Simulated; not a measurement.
GaN (zinc blende, the less common polytype), cut as (110) film, 4 layers, bare; geometry relaxed with PBE. The relaxation kept the symmetry of its start, so a lower minimum of less symmetry isn't excluded. The in-plane lattice is held at the bulk value. The smallest surface cell admits no reconstruction. With PBE the gap on the k-mesh of the run is 1.53 eV. k-points: Γ-centred 6×8×1 mesh; occupations: Fermi-Dirac, 0.020 eV; spin polarisation not allowed. Spin-orbit coupling is left out.

What gap does HSE06 give on the same geometry and mesh?

2.66 eV, wider by 1.13 eV.
